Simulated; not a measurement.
Take NaCl in the rock salt structure (space group Fm-3m, No. 225; a = 5.696 Å) as the base. Axes: x, y, z lie along the cube axes.

Computed with DFT with PBE, PAW potentials and a 420 eV plane-wave cutoff, no spin-orbit coupling.

Now apply this change: the cell is compressed by 1.50 % along z with no lateral relaxation; the atoms relax in the strained cell.

Q: Predict the stress tensor and what it implies for the stiffness.

A: Stress of the strained cell less that of the base (GPa, compression positive):
```
   0.18    0.00    0.00
   0.00    0.18    0.00
   0.00    0.00    0.79
```

Then −Δσ_ii/ε with ε = -0.0150 gives secant stiffness values (nonlinear terms included at this strain): C33 ≈ 52 GPa.

Whether these cells are dynamically stable was not tested.
